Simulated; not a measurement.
Unnamed-code run on TiC (I4mm, 2 atoms in the cell): self-consistent single point.

Computed with PBE (plane waves, PAW; the unnamed code).

```
CELL_PARAMETERS angstrom
      0.00000     2.15850     2.15850
      2.15850     0.00000     2.15850
      2.15850     2.15850     0.00000
ATOMIC_POSITIONS crystal
  Ti 0.01158 0.01158 0.98842
  C  0.50000 0.50000 0.50000
```

Reference input (self-consistent single point, DFT, PBE, plane waves, default PAW files): basis.ecutwfc = 420 eV; kpoints.mp_grid.grid = 13 13 13; hamiltonian.xc = pbe; hamiltonian.pseudopotentials = {kind: paw} (the program's default PAW files); scf.occupations.method = fermi_dirac; scf.occupations.width = 0.1 eV. This run's input differs from it in these lines:

Unnamed-code input:
```diff
@@ -10,3 +10,3 @@
 basis:
-  ecutwfc: 420.0
+  ecutwfc: 565.0
 kpoints:
```

Output, abridged:

```
SCF iter   1: F=—  HF=-2752.267813 eV  |F-HF|=—  |Δ(HF+E_count)|=         —  Δρ=3.77e-3  dr2=2.05e-3  ethr=1.77e-3  ⟨swp⟩=4.4  Hψ=11833  notcnv=0
all-band conjugate gradients solve this SCF's bands
preconditioner: auto → none
SCF iter   2: F=—  HF=-2752.267455 eV  |F-HF|=—  |Δ(HF+E_count)|=   3.58e-4  Δρ=2.41e-3  dr2=9.86e-4  ethr=1.28e-5  ⟨swp⟩=1.0  Hψ=3920  notcnv=0
SCF iter   3: F=—  HF=-2752.267317 eV  |F-HF|=—  |Δ(HF+E_count)|=   1.39e-4  Δρ=2.13e-4  dr2=2.47e-6  ethr=6.16e-6  ⟨swp⟩=2.1  Hψ=2726  notcnv=0
SCF iter   4: F=—  HF=-2752.267318 eV  |F-HF|=—  |Δ(HF+E_count)|=   8.95e-7  Δρ=6.02e-5  dr2=4.33e-7  ethr=1.54e-8  ⟨swp⟩=2.0  Hψ=3747  notcnv=0
iter 5 did not close the SCF: its close was put off for the readings that it lacked (scf_convergence_deferred on its scf_iter line)
SCF iter   5: F=-2752.267318 eV  HF=-2752.267318 eV  |F-HF|=1.97e-9  |Δ(HF+E_count)|=   1.70e-7  Δρ=9.93e-6  dr2=1.27e-8  ethr=2.71e-9  ⟨swp⟩=2.0  Hψ=3700  notcnv=0
SCF iter   6: F=-2752.267318 eV  HF=-2752.267318 eV  |F-HF|=3.74e-10  |Δ(HF+E_count)|=   1.54e-9  Δρ=1.82e-6  dr2=5.16e-10  ethr=7.93e-11  ⟨swp⟩=2.0  Hψ=7959  notcnv=0
SCF 1 converged in 6 iterations: F = -2752.267318 eV  dr2 = 5.16e-10
Free energy (F): -2752.267318 eV
Internal energy: -2752.257504 eV  (E = F + TS)
E sigma→0 (E₀):  -2752.262411 eV
Entropy (-TS):   -0.009813 eV (-4.907 meV/atom)
Fermi energy:    14.869479 eV
--- Forces (eV/Å), atoms counted from 1 ---
  atom   1  Ti     0.00000000     0.00000000    -0.48188725
  atom   2  C      0.00000000     0.00000000     0.48190575
--- Stress (GPa, compression-positive) ---
        2.868872       0.000000       0.000000
        0.000000       2.868872       0.000000
        0.000000       0.000000       3.601771
  P = ⅓ Tr σ = 3.1132 GPa (31.132 kbar)
  The stress holds the Pulay correction. Without it, at fixed plane waves, as pw.x and ABINIT print it: P = 3.0905 GPa
```

The run converged in 6 iterations. Against the reference run the free energy drops by 2.2 meV/atom, the pressure moves little (3.16 to 3.11 GPa) and the largest force stays at 0.482 eV/Å.

The starting cell has typed, rounded lattice constants, without a prior relaxation at this level. Its lattice was rescaled by up to half a per cent. One atom was moved a little off its site on purpose. Spin polarisation is off. The unnamed code's pressure includes its estimate of the finite-basis (Pulay) stress.
